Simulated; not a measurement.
# Response to strain in Rh

The parent structure is Rh in the fcc (Cu type) structure (space group Fm-3m, No. 225; a = 3.8320 Å; relaxed with 0.1 eV smearing). Axes: x, y, z lie along the cube axes.

Strains are applied to the cell and any free atomic positions relax; under biaxial strain the out-of-plane vector relaxes too.

Method: PBE (PAW, spin-orbit coupling left out).

Notes on the quantities. energy relative to the base: free energy F.

| biaxial strain, plane normal [001], relaxed out of plane (%) | energy relative to the base (meV/atom) |
|---|---|
| 0 | 0.0 |
| 0.5 | 0.9 |
| 1 | 3.6 |
| 1.5 | 8.0 |
| 2 | 13.9 |
| 2.5 | ? |
| 3 | 30.1 |

Problem. Fit ΔE = Aε² + Bε³ (ε in %) to the rows shown and predict the withheld row.

Solution. Least squares on the printed values gives A = 3.75 and B = -0.13 meV/atom (largest residual 0.0 meV/atom); this predicts 21.3 meV/atom, and the run gives 21.3 meV/atom, in agreement.

Stability against distortions was not tested. The final runs are not spin-polarised. Rh lies near a magnetic instability that expansion can trigger; it was not tested.
